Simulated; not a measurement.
## Response to strain in AgCl

The reference is AgCl in the rock salt structure (space group Fm-3m, No. 225; a = 5.611 Å).

Strains are applied to the cell and any free atomic positions relax.

The values are results of PBE, no SOC, not measurements.

| isotropic strain (%) | pressure (GPa) |
|---|---|
| -2 | 3.0 |
| -1.5 | 2.1 |
| -1 | 1.4 |
| -0.5 | 0.7 |
| 0 | 0.0 |
| 0.5 | ? |
| 1 | -1.2 |
| 2 | -2.1 |
| 2.5 | -2.6 |

**Question.** Fit P = P₀ − Bδ + Cδ² with δ = (1 + ε)³ − 1 to the rows shown and predict the withheld row.

**Answer.** Least squares on the printed values gives P₀ = 0.0 GPa, B = 43.0 GPa, C = 124 GPa (largest residual 0.1 GPa); this predicts -0.6 GPa, and the run gives -0.6 GPa, in agreement.

Whether these cells are dynamically stable was not tested.
